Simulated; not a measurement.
The parent structure is NaCl in the rock salt structure (space group Fm-3m, No. 225; a = 5.6955 Å). Axes: x, y, z lie along the cube axes.

Computed with PBE/PAW, spin-orbit coupling left out.

It is then changed as follows: tensor shear ε_xy = −2.47 % (engineering shear γ = -0.0494); the atoms relax in the strained cell.

### Question
Predict the stress tensor and what it implies for the stiffness.

### Answer
Stress of the strained cell less that of the base (GPa, compression positive):
```
   0.02    0.61    0.00
   0.61    0.02    0.00
   0.00    0.00   -0.03
```

Then −Δσ/γ with γ = 2ε = -0.0494 gives secant stiffness values (nonlinear terms included at this strain): C66 ≈ 12 GPa.

No phonon test of stability was made.
